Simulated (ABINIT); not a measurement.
Band structure of PbI2 (P-3m1, 3 atoms in the cell).

```
PbI2
1.0
    4.66020     0.00000     0.00000
   -2.33010     4.03585     0.00000
    0.00000     0.00000     7.33178
Pb I
1 2
Cartesian
  0.00000   0.00000   0.00000
  2.33010   1.34528   5.43248
  0.00000   2.69057   1.89930
```

Method of the run: LDA (PW92), PAW (JTH v2.0 LDA PAW) (plane waves; ABINIT).

Settings: pseudos = [Pb.LDA_PW-JTH.xml, I.LDA_PW-JTH.xml]; ecut = 20 Ha; pawecutdg = 40 Ha; pawxcdev = 0; occopt = 3; tsmear = 0.02 eV; ngkpt = 6 6 3; nshiftk = 1; shiftk = 0 0 0; potentials = JTH v2.0 LDA PAW; kptopt = 1; nstep = 80; tolvrs1 = 1e-10.

The starting cell comes from a database of computed structures (which also holds hypothetical and non-ambient phases and stackings), without a prior relaxation at this level. Its lattice was rescaled by a random factor within 2.5 % of one. Spin-orbit coupling is off.

Q: Predict the gap along the standard path and the places of the band edges.

A: The gap along the path is 2.17 eV, direct at A to within 0.01 eV.

Levels in eV from the top of the valence band on the SCF mesh, bands 11 to 18:
| point | 11 | 12 | 13 | 14 | 15 | 16 | 17 | 18 |
|---|---|---|---|---|---|---|---|---|
| Γ | -0.72 | -0.59 | -0.59 | -0.53 | 2.45 | 3.34 | 3.34 | 6.02 |
| M | -1.65 | -1.16 | -0.52 | -0.27 | 2.86 | 3.70 | 4.46 | 5.32 |
| K | -1.94 | -1.17 | -1.17 | -0.46 | 4.07 | 4.07 | 4.38 | 6.52 |
| A | -0.81 | -0.47 | -0.47 | 0.03 | 2.20 | 3.21 | 3.21 | 6.52 |
| L | -1.44 | -0.98 | -0.76 | -0.52 | 3.17 | 3.73 | 4.00 | 5.93 |
| H | -2.18 | -0.55 | -0.55 | -0.03 | 3.35 | 3.35 | 4.10 | 7.06 |
